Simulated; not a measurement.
MgTe (P6_3mc), r2SCAN with spin-orbit coupling, rigid bands. Band gap 2.91 eV, N_c = 2.30e18 cm⁻³ and N_v = 5.69e19 cm⁻³ at 300 K, conductivity masses along x (a = (4.58, 0.00, 0.00) Å; b = (-2.29, 3.96, 0.00) Å; c = (0.00, 0.00, 7.46) Å) of 0.209 mₑ (electrons) and 1.28 mₑ (holes). Take k_BT = 0.02585 eV.

Question: Find the intrinsic carrier density and the intrinsic Fermi level.

Answer: n_i = √(N_c N_v) exp(−E_g/2k_BT) = 1.14e19 × exp(−56.28) = 4.1e-6 cm⁻³. The level lies (k_BT/2) ln(N_v/N_c) = 41 meV from mid-gap (positive towards the conduction band). Each 0.1 eV added to the gap lowers n_i by a factor of 6.9.

Question: What thermal injection velocity √(2k_BT/πm) limits a ballistic channel along the direction named?

Answer: 1.18e7 cm/s for electrons and 4.76e6 cm/s for holes, a ratio of √(m_h/m_e) = 2.47, for dilute carriers.

Question: A film of it is 8 nm thick, with its normal along the direction named. Estimate the confinement energies in an infinite well.

Answer: ħ²π²/(2m t²) = 0.376 eV·nm²/(m/mₑ × t²) gives 28.1 meV for electrons and 4.59 meV for holes, so the gap would widen to about 2.94 eV. Finite barriers and nonparabolic bands lower this, and with several valleys or bands the heaviest mass along the normal sets the lowest level, not this average.

Rigid bands with the computed gap; masses take one relaxation time for all states.
